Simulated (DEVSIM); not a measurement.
Device: Al/ZrO2/SiO2/p-Si capacitor, at 300 K.

| layer (left to right) | material | thickness (nm) | Na (cm⁻³) |
|---|---|---|---|
| 1 | ZrO2 | 5.20 | - |
| 2 | SiO2 | 1.10 | - |
| 3 | Si | 12000 | 2.4e15 |

Metal gate on the left, work function 4.1 eV. Fixed charge at the semiconductor interface 2.1e10 cm⁻² (in units of +e); no interface traps.

Constants are typed, rounded textbook-type inputs, not results; the design itself was drawn at random and stands for no fabricated device. Values at 300 K.

```
parameter      ZrO2  SiO2       Si
-------------  ----  ----  -------
gap (eV)        5.7     9    1.124
affinity (eV)   2.6   0.9     4.05
permittivity     25   3.9     11.7
Nc (cm⁻³)         -     -  2.86e19
Nv (cm⁻³)         -     -   3.1e19
```

DEVSIM, 1D Poisson equation in equilibrium, Boltzmann statistics, complete ionisation; no quantum confinement or tunnelling. Metal contacts follow the ideal Schottky-Mott rule: no Fermi-level pinning, no interface dipoles.

The fixed charge was swept, all else fixed.

```
fixed charge (cm^-2)  threshold voltage (band bending 2φF) (V)  minimum of the low-frequency capacitance (μF/cm²)  flat-band voltage (V)
--------------------  ----------------------------------------  -------------------------------------------------  ---------------------
-3.88e12                                                  0.16                                             0.0206                  -0.49
-1.93e12                                                 -0.01                                             0.0199                  -0.66
2.1e10                                                       ?                                             0.0201                  -0.83
1.97e12                                                  -0.35                                             0.0205                  -1.00
3.92e12                                                  -0.53                                             0.0202                  -1.18
```

Question: Some entries are withheld; supply them.

Answer: 
- 2.1e10, threshold voltage (band bending 2φF) (V): -0.18
